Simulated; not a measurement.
Start from GaAgSe2 in the chalcopyrite structure (space group I-42d, No. 122).

```yaml
crystal:
  lattice:
    - [-2.95827, 2.95827, 5.55152]
    - [2.95827, -2.95827, 5.55152]
    - [2.95827, 2.95827, -5.55152]
  atoms:
    - { symbol: Ag, position: [0.75000, 0.25000, 0.50000] }
    - { symbol: Ag, position: [0.00000, 0.00000, 0.00000] }
    - { symbol: Ga, position: [0.25000, 0.75000, 0.50000] }
    - { symbol: Ga, position: [0.50000, 0.50000, 0.00000] }
    - { symbol: Se, position: [0.15011, 0.12500, 0.52511] }
    - { symbol: Se, position: [0.59989, 0.62500, 0.47489] }
    - { symbol: Se, position: [0.37500, 0.84989, 0.97489] }
    - { symbol: Se, position: [0.87500, 0.40011, 0.02511] }
```

Computed with PBEsol (PAW; 420 eV plane waves; scalar-relativistic without spin-orbit coupling).

Carriers are added at fixed cell with a uniform background; the Fermi–Dirac width is that of 300 K.

One change was made to it. Results:

The Fermi level relative to the doped band's edge (positive inside the band; to 0.05 eV) comes out as +1.40 eV; the largest internal atomic displacement comes out as 0.012 Å; the gap character is still direct at Γ.

Problem. Name the change that was made.
A. holes 2.0×10^21 cm⁻³
B. electrons 2.0×10^21 cm⁻³
C. holes 7.0×10^21 cm⁻³

Solution. B, electrons 2.0×10^21 cm⁻³. For comparison, the Fermi level from band edge in the other runs: holes 7.0×10^21 cm⁻³ gives +0.55 eV; holes 2.0×10^21 cm⁻³ gives +0.30 eV.

Charged cell with a jellium background: band edges are those of the host's band count, energies are not comparable with the neutral cell, and many-body gap narrowing is missing. Whether these cells are dynamically stable was not tested. The zero or small gap of GaAgSe2 can change with the level of theory.
